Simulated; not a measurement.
Base system: Al in the fcc (Cu type) structure (space group Fm-3m, No. 225; a = 4.0155 Å; relaxed with 0.1 eV smearing). Axes: x, y, z lie along the cube axes.

Method: PBEsol, PAW, 420 eV (scalar-relativistic without spin-orbit coupling).

Strains are applied to the cell and any free atomic positions relax.

One change was made to it. Results:

| quantity | base | after |
|---|---|---|
| energy relative to the base (free energy F) | 0 meV/atom | +5.6 meV/atom |
| shortest interatomic distance | 2.839 Å | 2.797 Å |

### Question
Name the change that was made.
A) uniaxial strain ε_zz = −0.50 %
B) uniaxial strain ε_zz = +3.00 %
C) uniaxial strain ε_zz = −3.00 %

### Answer
C, uniaxial strain ε_zz = −3.00 %. For comparison, the shortest interatomic distance in the other runs: uniaxial strain ε_zz = +3.00 % gives 2.839 Å; uniaxial strain ε_zz = −0.50 % gives 2.832 Å.

No phonon test of stability was made.
